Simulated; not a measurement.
## By hand: energy of configuration A over configuration B

We look at the energy of configuration A over configuration B. The value is E(A) − E(B).

A: a slab of Cu (fcc, Fm-3m) cut along (100), 19 atoms, square cell of 5.13 Å (26.3 Å²), symmetry Cm within 0.02 Å, 8.1 Å thick under 16 Å of vacuum, in-plane vectors held at the crystal's; planes from bottom to top: Cu4 × 4 | C | HO, its two faces unlike (dipole correction applied); added, foreign or displaced atoms, above the top plane: COH (H sits on O) bound through C to 4 Cu at 2.02–2.04 Å; spin state with PBE: run without spin.

B: a slab of Cu (fcc, Fm-3m) cut along (100), 19 atoms, square cell of 5.13 Å (26.3 Å²), symmetry Cm within 0.02 Å, 7.9 Å thick under 16 Å of vacuum, in-plane vectors held at the crystal's; planes from bottom to top: Cu4 × 4 | CO | H, its two faces unlike (dipole correction applied); added, foreign or displaced atoms, above the top plane: formyl, CHO (H sits on C), bound through C to 3 Cu at 1.95–2.43 Å; spin state with PBE: run without spin.

The program with PAW potentials; structures come from PBE relaxations, nuclei static, no net charge. The program runs with its PAW set soft_1. Other levels take these structures. The lattices are those relaxed with PBE, so at other levels the solids can be strained, which adds to the spread. A dispersion term (D3(BJ), or D4 for r2SCAN) was computed beside these levels and is taken off wherever the name lacks it. Space groups of crystals are read within 0.01 Å. The d electrons get no Hubbard U. Cell A has symmetry Cm within 0.02 Å and got no random move, so less symmetric positions, which may lie lower, weren't tried. Cell B has symmetry Cm within 0.02 Å and got no random move, so less symmetric positions, which may lie lower, weren't tried.

Total energies of the cells in eV, at zero smearing width. They compare only within one column; the weights balance every element.

```tsv
cell	atoms	weight	PBE	LDA
A: Cu(100) slab with COH	19	+1	-106830.73291	-105696.70756
B: Cu(100) slab with CHO	19	−1	-106830.85568	-105696.72678
```

PBE: (-106830.73291) − (-106830.85568) = 0.123 eV.

LDA: (-105696.70756) − (-105696.72678) = 0.019 eV.

What follows from the PBE value: With equal degeneracies and no entropy terms, the ratio of A to B in equilibrium is exp(−ΔE/k_BT) with ΔE = 0.123 eV: 8.6×10^-3 at 300 K and 0.24 at 1000 K.
